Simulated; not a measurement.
# ZnGeP2: pressure series

Take ZnGeP2 in the chalcopyrite structure (space group I-42d, No. 122) as the base.

```yaml
crystal:
  lattice:
    - [-2.72337, 2.72337, 5.36508]
    - [2.72337, -2.72337, 5.36508]
    - [2.72337, 2.72337, -5.36508]
  atoms:
    - { symbol: Zn, position: [0.75000, 0.25000, 0.50000] }
    - { symbol: Zn, position: [0.00000, 0.00000, 0.00000] }
    - { symbol: Ge, position: [0.25000, 0.75000, 0.50000] }
    - { symbol: Ge, position: [0.50000, 0.50000, 0.00000] }
    - { symbol: P, position: [0.12920, 0.12500, 0.50420] }
    - { symbol: P, position: [0.62080, 0.62500, 0.49580] }
    - { symbol: P, position: [0.37500, 0.87080, 0.99580] }
    - { symbol: P, position: [0.87500, 0.37920, 0.00420] }
```

Cell and atoms are relaxed at each pressure.

Calculations: r2SCAN (PAW; 500 eV plane waves; no SOC).

```
case               width of the top valence band  smallest direct gap  band gap
-----------------  -----------------------------  -------------------  --------
base                                     1.49 eV              1.63 eV   1.43 eV
pressure −2 GPa                          1.43 eV              1.67 eV   1.46 eV
pressure −1 GPa                          1.46 eV              1.65 eV   1.44 eV
pressure 0.9 GPa                             ___                  ___       ___
pressure 2.1 GPa                         1.55 eV              1.57 eV   1.40 eV
pressure 4.5 GPa                         1.61 eV              1.52 eV   1.36 eV
pressure 9 GPa                           1.72 eV              1.42 eV   1.29 eV
pressure 15 GPa                          1.85 eV              1.30 eV   1.20 eV
pressure 22.5 GPa                        1.99 eV              1.17 eV   1.10 eV
pressure 30 GPa                          2.11 eV              1.05 eV   1.00 eV
```

**Question.** Complete the table.

**Answer.** 
- pressure 0.9 GPa, width of the top valence band: 1.51 eV
- pressure 0.9 GPa, smallest direct gap: 1.60 eV
- pressure 0.9 GPa, band gap: 1.42 eV

Load acts through the strain it causes; cell and atoms are relaxed under it. No phonon test of stability was made. No other phases were tried under pressure.
